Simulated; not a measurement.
Terminations of the (101) face of tetragonal MoSi2 against the chemical potential of Mo. Δμ(Mo) runs from -1.49 eV (Si-rich) to 0 (Mo-rich), a span set by the bulk's formation energy; reservoirs: bcc Mo, silicon. Values are surface energies in J/m², without vibrational terms. Labels give the top and bottom planes; other terminations than these are not in the comparison.

The numbers are results of PBE (plane waves to 420 eV, PAW), not measurements.

Terminations: Si / Si (stoichiometric); Si / Si (excess 2 Si); Mo / Mo (excess 1 Mo).

Task: Which termination is lowest at each limit, and at what surface energy?

Result: Si-rich: Si / Si (stoichiometric), 2.19 J/m²; Mo-rich: Si / Si (stoichiometric), 2.19 J/m².
